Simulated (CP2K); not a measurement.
**A self-consistent single point of TiO2 (Pnma, 24 atoms in the cell) with CP2K**

Method: LDA (Pade form), GPW, DZVP-MOLOPT-SR-GTH basis, GTH-PADE potentials (GTH_POTENTIALS) (CP2K).

This input was run:

```
&GLOBAL
  PROJECT tio2
  RUN_TYPE ENERGY_FORCE
  PRINT_LEVEL LOW
&END GLOBAL
&FORCE_EVAL
  METHOD Quickstep
  STRESS_TENSOR ANALYTICAL
  &DFT
    BASIS_SET_FILE_NAME BASIS_MOLOPT
    POTENTIAL_FILE_NAME GTH_POTENTIALS
    &QS
      METHOD GPW
      EPS_DEFAULT 1E-11
    &END QS
    &MGRID
      CUTOFF 600
      REL_CUTOFF 40
      NGRIDS 5
    &END MGRID
    &SCF
      SCF_GUESS ATOMIC
      EPS_SCF 1E-7
      MAX_SCF 100
      ADDED_MOS 30
      &DIAGONALIZATION
        ALGORITHM STANDARD
      &END DIAGONALIZATION
      &MIXING
        METHOD BROYDEN_MIXING
        ALPHA 0.2
        NBUFFER 12
        BETA 1.5
      &END MIXING
    &END SCF
    &KPOINTS
      SCHEME MONKHORST-PACK 3 7 2
      GAMMA_CENTERED T
    &END KPOINTS
    &XC
      &XC_FUNCTIONAL PADE
      &END XC_FUNCTIONAL
    &END XC
    &PRINT
      &MO
        EIGENVALUES T
        OCCUPATION_NUMBERS T
        NDIGITS 8
        FILENAME mo
        &EACH
          QS_SCF 0
        &END EACH
        ADD_LAST NUMERIC
      &END MO
      &MULLIKEN OFF
      &END MULLIKEN
    &END PRINT
  &END DFT
  &SUBSYS
    &CELL
      A 8.88288000 0.00000000 0.00000000
      B 0.00000000 2.96845000 0.00000000
      C 0.00000000 0.00000000 10.66477000
      PERIODIC XYZ
    &END CELL
    &COORD
      SCALED
      Ti       0.05051000     0.75000000     0.88196000
      Ti       0.94949000     0.25000000     0.11804000
      Ti       0.44949000     0.25000000     0.38196000
      Ti       0.55051000     0.75000000     0.61804000
      Ti       0.08899000     0.75000000     0.39953000
      Ti       0.91101000     0.25000000     0.60047000
      Ti       0.41101000     0.25000000     0.89953000
      Ti       0.58899000     0.75000000     0.10047000
      O        0.02742000     0.25000000     0.28490000
      O        0.97258000     0.75000000     0.71510000
      O        0.47258000     0.75000000     0.78490000
      O        0.52742000     0.25000000     0.21510000
      O        0.07553000     0.75000000     0.07190000
      O        0.92447000     0.25000000     0.92810000
      O        0.42447000     0.25000000     0.57190000
      O        0.57553000     0.75000000     0.42810000
      O        0.11312000     0.25000000     0.51311000
      O        0.88688000     0.75000000     0.48689000
      O        0.38688000     0.75000000     0.01311000
      O        0.61312000     0.25000000     0.98689000
      O        0.20050000     0.25000000     0.85964000
      O        0.79950000     0.75000000     0.14036000
      O        0.29950000     0.75000000     0.35964000
      O        0.70050000     0.25000000     0.64036000
    &END COORD
    &KIND Ti
      BASIS_SET DZVP-MOLOPT-SR-GTH
      POTENTIAL GTH-PADE-q12
    &END KIND
    &KIND O
      BASIS_SET DZVP-MOLOPT-SR-GTH
      POTENTIAL GTH-PADE-q6
    &END KIND
  &END SUBSYS
  &PRINT
    &FORCES ON
    &END FORCES
    &STRESS_TENSOR ON
    &END STRESS_TENSOR
  &END PRINT
&END FORCE_EVAL
```

Output, abridged:

```
 GLOBAL| Method name                                                        CP2K
 GLOBAL| Project name                                                       tio2
 GLOBAL| Run type                                                   ENERGY_FORCE

 TOTAL NUMBERS AND MAXIMUM NUMBERS

  Total number of            - Atomic kinds:                                   2
                             - Atoms:                                         24
                             - Shell sets:                                    24
                             - Shells:                                       144
                             - Primitive Cartesian functions:                128
                             - Cartesian basis functions:                    472
                             - Spherical basis functions:                    416

  Maximum angular momentum of- Orbital basis functions:                        3
                             - Local part of the GTH pseudopotential:          2
                             - Non-local part of the GTH pseudopotential:      3

 SCF PARAMETERS         Density guess:                                    ATOMIC
                        max_scf:                                             100
                        max_diis:                                              4
                        eps_scf:                                        1.00E-07
                        eps_diis:                                       1.00E-01
                        eps_eigval:                                     1.00E-05
                        level_shift [a.u.]:                             0.000000
                        added MOs                                        30    0
                        Mixing method:                            BROYDEN_MIXING
                                                charge density mixing in g-space
                        No outer SCF

 Extrapolation method: initial_guess

 Number of electrons:                                                        192
 Number of occupied orbitals:                                                 96
 Number of molecular orbitals:                                               126

 Number of orbital functions:                                                416
 Number of independent orbital functions:                                    416

 SCF WAVEFUNCTION OPTIMIZATION

  Step     Update method      Time    Convergence         Total energy    Change
     1 NoMix/Diag. 0.20E+00      -     1.99891339      -724.7973560070 -7.25E+02
     2 Broy./Diag. 0.20E+00      -     0.11969127      -714.9731114203  9.82E+00
     3 Broy./Diag. 0.20E+00      -     0.25859637      -721.9095096635 -6.94E+00
     4 Broy./Diag. 0.20E+00      -     0.08893167      -725.6082008312 -3.70E+00
     5 Broy./Diag. 0.20E+00      -     0.06634387      -723.0827453810  2.53E+00
     6 Broy./Diag. 0.20E+00      -     0.00522410      -722.5601520598  5.23E-01
     7 Broy./Diag. 0.20E+00      -     0.00225593      -722.5515965368  8.56E-03
   [... 16 lines left out ...]
    24 Broy./Diag. 0.20E+00      -     0.00000154      -723.3627379357  6.10E-05
    25 Broy./Diag. 0.20E+00      -     0.00000036      -723.3627063837  3.16E-05
    26 Broy./Diag. 0.20E+00      -     0.00000017      -723.3627121797 -5.80E-06
    27 Broy./Diag. 0.20E+00      -     0.00000018      -723.3627183968 -6.22E-06
    28 Broy./Diag. 0.20E+00      -     0.00000009      -723.3627257412 -7.34E-06

  *** SCF run converged in    28 steps ***

  Electronic density on regular grids:       -191.9999999999        0.0000000001
  Core density on regular grids:              191.9999999994       -0.0000000006
  Total charge density on r-space grids:       -0.0000000005
  Total charge density g-space grids:          -0.0000000005

  Overlap energy of the core charge distribution:               0.00000000000060
  Self energy of the core charge distribution:              -1511.38371395478453
  Core Hamiltonian energy:                                    402.23104888772156
  Hartree energy:                                             498.45397319871330
  Exchange-correlation energy:                               -112.66403387284326

  Total energy:                                              -723.36272574119221

 ENERGY| Total FORCE_EVAL ( QS ) energy [hartree]           -723.362727118789849

 FORCES| Atomic forces [hartree/bohr]
 FORCES|   Atom     x               y               z               |f|
 FORCES|      1 -3.53409897E-03  1.18171850E-06  2.15884549E-03   4.14131268E-03
 FORCES|      2  3.53409934E-03 -1.18171853E-06 -2.15884548E-03   4.14131300E-03
 FORCES|      3  3.53180681E-03 -1.44673619E-06  2.15894707E-03   4.13940985E-03
 FORCES|      4 -3.53180726E-03  1.44673619E-06 -2.15894710E-03   4.13941025E-03
 FORCES|      5  5.39683383E-04  1.16013004E-06  4.00966813E-03   4.04582476E-03
 FORCES|      6 -5.39683578E-04 -1.16013005E-06 -4.00966846E-03   4.04582512E-03
 FORCES|      7 -5.44791462E-04 -1.22733593E-06  4.00939544E-03   4.04623912E-03
 FORCES|      8  5.44791640E-04  1.22733591E-06 -4.00939583E-03   4.04623953E-03
 FORCES|      9  1.06196333E-03 -1.50603451E-04  1.79364751E-04   1.08748298E-03
 FORCES|     10 -1.06196312E-03  1.50603451E-04 -1.79364535E-04   1.08748274E-03
 FORCES|     11 -7.47431757E-04  1.66850353E-04  1.92307599E-04   7.89604638E-04
 FORCES|     12  7.47431572E-04 -1.66850353E-04 -1.92307373E-04   7.89604408E-04
 FORCES|     13 -9.23270758E-03  1.67911371E-04 -1.42714385E-03   9.34386553E-03
 FORCES|     14  9.23270734E-03 -1.67911371E-04  1.42714388E-03   9.34386530E-03
 FORCES|     15  8.95591371E-03 -1.54092985E-04 -1.42999318E-03   9.07066786E-03
 FORCES|     16 -8.95591347E-03  1.54092986E-04  1.42999325E-03   9.07066764E-03
 FORCES|     17 -6.01691676E-03 -2.37997631E-04 -7.08535457E-03   9.29850415E-03
 FORCES|     18  6.01691680E-03  2.37997631E-04  7.08535466E-03   9.29850425E-03
 FORCES|     19  5.54130347E-03  2.63722459E-04 -7.09651452E-03   9.00755861E-03
 FORCES|     20 -5.54130351E-03 -2.63722459E-04  7.09651463E-03   9.00755871E-03
 FORCES|     21 -2.92091736E-04 -1.76093141E-04  3.98329215E-03   3.99786728E-03
 FORCES|     22  2.92091601E-04  1.76093141E-04 -3.98329215E-03   3.99786727E-03
 FORCES|     23  1.64286016E-04  1.32652392E-04  3.96422117E-03   3.96984081E-03
 FORCES|     24 -1.64285813E-04 -1.32652392E-04 -3.96422117E-03   3.96984080E-03
 FORCES| Sum     9.59624741E-13 -7.02818093E-13 -2.40970525E-12
 FORCES| Total atomic force                                       2.68728716E-12

 STRESS| Analytical stress tensor [bar]
 STRESS|                        x                   y                   z
 STRESS|      x       -7.25597940668E+04   1.44811650850E-01  -1.30657139464E+00
 STRESS|      y        1.44811650850E-01  -9.64788688125E+04   1.14403939047E-01
 STRESS|      z       -1.30657139464E+00   1.14403939047E-01  -7.66431546991E+04
 STRESS| 1/3 Trace                                            -8.18939391928E+04
```

The run converged in 28 iterations.

The starting cell comes from a database of computed structures (which also holds hypothetical and non-ambient phases and stackings), without a prior relaxation at this level. Values carry the incompleteness of an atom-centred basis. With a pressure of about -8 GPa the cell is away from its equilibrium volume at this level.

Cost on one core of a shared machine: roughly 5 min.
